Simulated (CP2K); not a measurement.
## Short convergence ladders for CdTe (F-43m, 2 atoms in the cell)

```
CELL_PARAMETERS angstrom
      4.59580     0.00000     0.00000
      2.29790     3.98008     0.00000
      2.29790     1.32669     3.75245
ATOMIC_POSITIONS crystal
  Cd 0.00000 0.00000 0.00000
  Te 0.25000 0.25000 0.25000
```

Base method: PBE, GPW, DZVP-MOLOPT-SR-GTH basis, GTH-PBE potentials (GTH_POTENTIALS) run with CP2K.

Base settings: CUTOFF = 500 Ry; REL_CUTOFF = 50 Ry; SMEAR/METHOD = FERMI_DIRAC; ELECTRONIC_TEMPERATURE = 580.23 K; KPOINTS/SCHEME = MONKHORST-PACK 3 3 3; XC_FUNCTIONAL = PBE; Cd/BASIS_SET = DZVP-MOLOPT-SR-GTH; Cd/POTENTIAL = GTH-PBE-q12; Te/BASIS_SET = DZVP-MOLOPT-SR-GTH; Te/POTENTIAL = GTH-PBE-q6.

Core times come from one kind of shared machine, to one figure; runs under 30 s give none.

**Zone-centre phonons against the cutoff**

In this ladder: EPS_SCF = 1e-08; SMEAR/METHOD = default; ELECTRONIC_TEMPERATURE = default; EXTRAPOLATION = USE_GUESS; DX = 0.01 bohr.

The mesh stays at the base's, so the ladder's end is converged at best in this setting alone.

Frequencies are those of the unrelaxed cell, without the LO-TO term of polar crystals.

Only quantities that move along the ladder and can be compared are tabulated.

```tsv
CUTOFF	highest zone-centre frequency (cm⁻¹)
250 Ry	153.6
300 Ry	150.1
350 Ry	150.2
500 Ry	151.2
750 Ry	150.8
```

Coarsest CUTOFF that holds the highest zone-centre frequency within 2 cm⁻¹ of the last step, with all finer ones: 300 Ry; the step before is off by 2.8 cm⁻¹.

**The size of the supercell around a displaced atom**

On CdTe (F-43m, 4 atoms in the cell), and larger cells.

In this ladder: GAMMA_CENTERED = T.

Steps: 2 x 1 x 1, 2 x 2 x 1 and 2 x 2 x 2 supercells, each with one Cd atom moved by 0.02 angstrom along a cubic axis (not the z axis of the cell above). The mesh goes from 3 to 2 points along each doubled direction, which samples that direction more densely than before, so part of the changes between steps may come from the mesh and not from the size.

Only quantities that move along the ladder and can be compared are tabulated.

| atoms | largest change of a force by the displacement (eV/Å) | core time / last (rough) |
|---|---|---|
| 4 | 0.1057 | 0.3 |
| 8 | 0.1189 | 0.5 |
| 16 | 0.1089 | 1 |

Smallest size that holds the largest change of a force by the displacement within 0.005 eV/Å: not settled: the last two steps still differ by 0.0100 eV/Å, over half the tolerance, so the ladder does not show it.

On the base run: the starting cell has typed, rounded lattice constants, without a prior relaxation at this level. Its lattice was rescaled by up to half a per cent. Values carry the incompleteness of an atom-centred basis. In the base run, with a pressure of about 4 GPa the cell is away from its equilibrium volume at this level.

Left out of this page: 1 run of the series stopped by limits of time or memory.
